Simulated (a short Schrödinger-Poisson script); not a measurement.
Stack: MOS inversion layer, ZrO2 on p-type Si(100), at 400 K.

From the gate side: 15 nm ZrO2; 230 nm Si, acceptors 3.6e18 cm⁻³.

Constants are typed, rounded textbook-type inputs, not results; the design itself was drawn at random and stands for no fabricated device. ZrO2: permittivity 25, conduction-band edge (eV) 1.45, gap (eV) 5.7, electron mass (mₑ) 0.3. Si: permittivity 11.7, conduction-band edge (eV) 0, gap (eV) 1.124, Nv at 300 K (cm⁻³) 3.1e19.

Channel valleys (confinement mass, in-plane density-of-states mass, number): Δ2 0.916, 0.19, 2; Δ4 0.19, 0.417, 4. At the gate the conduction-band edge of layer 1 lies 1.98 eV − eVg above the Fermi level of the channel; the field vanishes at the back. Gaps are held at their typed values at every temperature. Mesh 0.03 nm at interfaces.

Solved with a short Schrödinger-Poisson script written for these runs: 1D Poisson equation in equilibrium, electrons quantum, Hartree (BenDaniel-Duke, 12 states a valley, the channel's in-plane mass for all, wave functions ending at the dielectric), parabolic valleys, classical holes, full ionisation, no traps, pinning or gate leakage.

```tsv
Vg (V)	electrons (cm⁻²)	C (μF/cm²)	Δ2 E0 (meV from the Fermi level)	Δ4 E0 (meV from the Fermi level)
1.1	1.38e9	0.421	292.3	402.7
1.2	9.35e9	0.426	225.7	339.5
1.3	5.91e10	0.509	161.5	278.6
1.4	2.62e11	0.741	109.2	229.4
1.5	6.84e11	0.952	74.8	197.7
1.6	1.25e12	1.07	52.2	177.8
1.7	1.89e12	1.13	35.9	164.1
1.8	2.58e12	1.17	23.2	153.9
1.9	3.30e12	1.19	12.6	145.7
2	4.03e12	1.21	3.4	138.9
2.1	4.77e12	1.23	-4.7	133.1
2.2	5.53e12	1.24	-12.2	128.0
2.3	6.29e12	1.24	-19.0	123.4
2.4	7.06e12	1.25	-25.5	119.3
2.5	7.84e12	1.26	-31.5	115.5
2.6	8.62e12	1.26	-37.3	111.9
```

Gate voltages with under 1e9 electrons/cm² are left out.

Task: At Vg = 2.6 V the lowest Δ2 subband lies at -37.3 meV from the Fermi level. How many electrons does it hold, and what share of all?

Result: The two-dimensional density of states is g m/(πħ²) = 1.59e11 cm⁻² meV⁻¹ (both spins), kT = 34.5 meV, so n = D kT ln(1 + exp(−E/kT)) = 7.52e12 cm⁻², 0.87 of the 8.62e12 cm⁻² in all.

Task: Compare the slope of the sheet density between 2.4 and 2.6 V with the geometric capacitance of the layers between gate and channel.

Result: q Δn/ΔV = 1.25 μF/cm²; ε0/Σ(t/ε) = 1.48 μF/cm². The ratio is 0.85: the channel acts as a further capacitance in series.
